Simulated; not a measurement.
A 64-atom cell of Cu on the Mg site in rock-salt MgO, charge −1, off equilibrium (a step of a relaxation). Computed with PBE, PAW (plane waves to 420 eV). 2×2×2 shifted k-points, no spin polarisation. The relaxation began from host sites, with small random moves.

```
64
Lattice="8.507 0.000 0.000 0.000 8.507 0.000 0.000 0.000 8.507" Properties=species:S:1:pos:R:3 pbc="T T T"
Cu    -0.002    -0.052    -0.010
Mg     0.021     2.122     2.102
Mg     2.131    -0.012     2.109
Mg     2.077     2.096    -0.018
O     -0.006    -0.018     2.174
O      0.033     2.203    -0.014
O      2.179     0.021     0.010
O      2.123     2.135     2.157
Mg     0.002    -0.001     4.269
Mg     0.001     2.140     6.395
Mg     2.132     0.050     6.383
Mg     2.117     2.127     4.246
O     -0.007     0.004     6.307
O      0.003     2.143     4.267
O      2.137    -0.002     4.252
O      2.138     2.096     6.368
Mg     0.008     4.247    -0.004
Mg     0.002     6.379     2.085
Mg     2.127     4.281     2.124
Mg     2.085     6.401    -0.011
O      0.002     4.258     2.126
O      0.044     6.302    -0.006
O      2.135     4.236    -0.005
O      2.150     6.376     2.126
Mg     0.000     4.253     4.257
Mg    -0.026     6.377     6.419
Mg     2.128     4.272     6.385
Mg     2.115     6.386     4.275
O      0.001     4.244     6.369
O      0.003     6.372     4.264
O      2.124     4.252     4.260
O      2.174     6.364     6.387
Mg     4.248     0.007    -0.002
Mg     4.233     2.130     2.123
Mg     6.383     0.025     2.102
Mg     6.388     2.128    -0.001
O      4.267    -0.005     2.126
O      4.266     2.138     0.002
O      6.342    -0.007    -0.013
O      6.371     2.107     2.116
Mg     4.255     0.003     4.248
Mg     4.254     2.132     6.381
Mg     6.360     0.010     6.402
Mg     6.384     2.122     4.233
O      4.263     0.002     6.375
O      4.255     2.133     4.251
O      6.362     0.006     4.272
O      6.364     2.159     6.378
Mg     4.250     4.253     0.002
Mg     4.258     6.383     2.123
Mg     6.385     4.262     2.115
Mg     6.358     6.405    -0.015
O      4.255     4.250     2.128
O      4.266     6.380     0.001
O      6.375     4.243     0.005
O      6.349     6.371     2.152
Mg     4.256     4.251     4.256
Mg     4.249     6.380     6.380
Mg     6.373     4.254     6.380
Mg     6.382     6.385     4.235
O      4.248     4.253     6.372
O      4.254     6.380     4.253
O      6.379     4.251     4.250
O      6.356     6.348     6.377
```

Task: Which atoms (counted from 1) feel the largest forces, and how much energy is released by the end of this relaxation?

Result: 
| atom | Fx | Fy | Fz | size (eV/Å) |
|---|---|---|---|---|
| O39 | -1.11 | 0.07 | 0.04 | 1.12 |
| O22 | -0.51 | -0.98 | 0.00 | 1.10 |
| O5 | 0.05 | 0.12 | 1.03 | 1.04 |
| O7 | 1.00 | -0.16 | -0.10 | 1.02 |
| O6 | -0.37 | 0.76 | 0.10 | 0.85 |
| Mg11 | -0.42 | -0.53 | 0.28 | 0.73 |
Relaxation lowers the energy by 0.36 eV.
